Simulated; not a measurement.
Consider a (111) superlattice of 4 double layers of Si and 5 of Ge (both in the zinc blende type), in-plane lattice that of Ge; the cell holds Si8Ge10. Offsets are the edge of Ge less that of Si.

Methods: PBE (plane waves to 420 eV, PAW); r2SCAN (plane waves to 500 eV, PAW); HSE06 (plane waves to 420 eV, PAW); HSE06 with spin-orbit coupling (plane waves to 420 eV, PAW). Geometries and values that name no level are of the first. Values not marked SOC have no spin–orbit coupling; PBE gaps are too small against experiment. Its k-point mesh 9×9×1, Fermi–Dirac width 0.01 eV. HSE06 ran on meshes of its own (6×6×1, 6×6×2); its edges and gaps are taken over the mesh and over extra points off it, mostly where PBE has its edges.

**Question.** Predict its period, gap and band alignment.

**Answer.** 
* **period**: 28.98 Å
* **in-plane lattice vector**: 4.075 Å
* **strain of bulk Si held on this lattice, in plane and along the normal**: +5.35 %, then -1.93 %
* **PBE gap of the superlattice over the mesh and listed points off it**: 0.06 eV
* **HSE06 gap of the superlattice over the mesh and listed points off it**: 0.60 eV
* **r2SCAN gap of the superlattice over the mesh and listed points off it**: 0.31 eV
* **HSE06+SOC gap of the superlattice over the mesh and listed points off it**: 0.50 eV
* **valence offset with the HSE06 line-up**: +0.42 eV
* **conduction offset with the HSE06 line-up**: -0.10 eV
* **valence offset (HSE06+SOC)**: +0.52 eV
* **conduction offset (HSE06+SOC)**: -0.10 eV
* **alignment (HSE06+SOC)**: type I (straddling)
